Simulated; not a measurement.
GaP under load (space group I-4m2), r2SCAN with spin-orbit coupling, rigid bands run with an electronic-structure code. Condition of this run: biaxial stress xx = yy = -2 GPa (compression positive) (the target of the relaxation). Band gap 1.61 eV, N_c = 1.20e19 cm⁻³ and N_v = 6.21e18 cm⁻³ at 300 K, conductivity masses along z (a = (0.00, 2.76, 2.69) Å; b = (2.76, 0.00, 2.69) Å; c = (2.76, 2.76, 0.00) Å) of 1.01 mₑ (electrons) and 0.311 mₑ (holes). Take k_BT = 0.02585 eV.

Q: A film of it is 8 nm thick, with its normal along the direction named. Estimate the confinement energies in an infinite well.

A: ħ²π²/(2m t²) = 0.376 eV·nm²/(m/mₑ × t²) gives 5.82 meV for electrons and 18.9 meV for holes, so the gap would widen to about 1.63 eV. Finite barriers and nonparabolic bands lower this, and each valley or band has its own mass along the normal, not this average. The heaviest sets the lowest level only where their edges coincide; biaxial load splits them.

Q: What built-in voltage has an abrupt junction with N_A = 1e17 and N_D = 1e17 cm⁻³, all dopants ionised?

A: V_bi = E_g/e − (k_BT/e) ln(N_c N_v/(N_A N_D)) = 1.61 − 0.02585 × 8.92 = 1.38 V, for the computed gap.

Q: Find the intrinsic carrier density and the intrinsic Fermi level.

A: n_i = √(N_c N_v) exp(−E_g/2k_BT) = 8.63e18 × exp(−31.14) = 2.6e5 cm⁻³. The level lies (k_BT/2) ln(N_v/N_c) = -9 meV from mid-gap (positive towards the conduction band). Each 0.1 eV added to the gap lowers n_i by a factor of 6.9.

Rigid bands with the computed gap; masses take one relaxation time for all states.
